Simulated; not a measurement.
Base system: BeS in the zinc blende structure (space group F-43m, No. 216).

```
CELL_PARAMETERS angstrom
      0.00000     2.43806     2.43806
      2.43806     0.00000     2.43806
      2.43806     2.43806     0.00000
ATOMIC_POSITIONS crystal
  Be 0.00000 0.00000 0.00000
  S  0.25000 0.25000 0.25000
```

Cartesian axes are those of the cell as printed.

Level of theory: Kohn–Sham DFT with the PBE functional, run with PAW and 420 eV plane waves, scalar-relativistic without spin-orbit coupling.

Strains are applied to the cell and any free atomic positions relax.

One change was made to it. Results:

| quantity | base | after |
|---|---|---|
| band gap | 3.15 eV | 3.01 eV |
| smallest direct gap | 5.61 eV | 5.34 eV |
| valence-band top at Γ (three highest levels, from the VBM) | 0.00, 0.00, 0.00 eV | 0.00, -0.11, -0.20 eV |

### Question
What was done to the base?
A) tensor shear ε_xy = +0.29 %
B) tensor shear ε_xy = +1.14 %
C) tensor shear ε_xy = +1.43 %
D) tensor shear ε_xy = +0.86 %
E) tensor shear ε_xy = +0.57 %

### Answer
C, tensor shear ε_xy = +1.43 %. For comparison, the valence-band top at Γ in the other runs: tensor shear ε_xy = +1.14 % gives 0.00, -0.09, -0.16 eV; tensor shear ε_xy = +0.86 % gives 0.00, -0.06, -0.12 eV; tensor shear ε_xy = +0.57 % gives 0.00, -0.04, -0.08 eV; tensor shear ε_xy = +0.29 % gives 0.00, -0.02, -0.04 eV.

Stability against distortions was not tested.
